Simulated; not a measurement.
System: BN (R3m, No. 160, 2 atoms in the cell; start mp-13150; a measured phase of this formula has another space group). Method: PBEsol (PAW).

Numerical settings: plane-wave cutoff 500 eV, 18×18×18 k mesh, gaussian smearing 0.02 eV, scalar-relativistic PAW data made under PBE.

Cell (relaxed at this level):

```yaml
crystal:
  lattice:
    - [1.25212, 0.72291, 3.49934]
    - [-1.25212, 0.72291, 3.49934]
    - [0.00000, -1.44582, 3.49934]
  atoms:
    - { symbol: B, position: [0.99962, 0.99962, 0.99962] }
    - { symbol: N, position: [0.33281, 0.33281, 0.33281] }
```

Q: Predict the band gap.

A: 
* **band gap**: 4.25 eV (on the SCF k mesh)

Note: the relaxation could not lower the start's symmetry, so the cell can be a saddle point above a distorted one; the cell has widely spaced layers and the level no dispersion term, so their spacing and the moduli can rest on weak binding.

The computed numbers hold no vibrational or temperature effects.

Cost on a shared machine: about 4 core-minutes (a rough figure).

A start named mp-… is a Materials Project structure, which need not be a measured phase.

The program is an electronic-structure code.
